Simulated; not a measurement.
## C vacancy (V_C) in Be2C (Fm-3m)

Level of theory: PBE, PAW (plane waves to 420 eV). Cell: 96 sites, 2×2×2 repeats of a cell of 12 atoms; final energies on a 2×2×2 shifted mesh. Site at the start: the C site. Energies of charged states are corrected for periodic images (point charge plus alignment at distant sites). Dielectric constants: PBE linear response of the host. Host gap at this level: 1.17 eV. Finite-size and sampling errors can reach tenths of an eV here. PBE underestimates the host's gap, which shifts levels and can delocalise carriers. Spin–orbit coupling is left out. Each state is the lowest found from its start.

Formation energies E_f are given with the Fermi level at the valence-band maximum. Chemical conditions: Be-rich (Δμ(C) = -0.70 eV; only phases computed here count, gases as isolated molecules at 0 K); C-rich (Δμ(C) = 0.00 eV; only phases computed here count, gases as isolated molecules at 0 K). Reference phases: C: graphite.

Charges with a result: +4, +3, +2, +1. Others weren't obtained, and one of them could lie lower, also by skipping a charge.

```
charge         moment (μB)  point group  largest move off a lattice site (Å)  image correction with alignment (eV)  E_f, Be-rich (eV)  E_f, C-rich (eV)
------  ------------------  -----------  -----------------------------------  ------------------------------------  -----------------  ----------------
+4*     not spin-polarised            –                                 0.10                                     –                  –                 –
+3*             fractional            –                                 0.10                                     –                  –                 –
+2      not spin-polarised           Oh                                 0.10                                  0.16               1.52              2.23
+1*                    1.0            –                                 0.07                                     –                  –                 –
```

* At this level the carrier isn't localised at the defect: at charge +4 holes occupy the valence band; at charge +3 holes occupy the valence band; at charge +1 electrons occupy the conduction band. Such a state is shallow or no state of the defect, and this cell gives it no level.

Point groups are those of the whole cell at tolerances of 0.03 and 0.1 Å ("near" where only the looser one holds); none is given for unsettled states.

All states together cost very roughly 30 core-minutes.
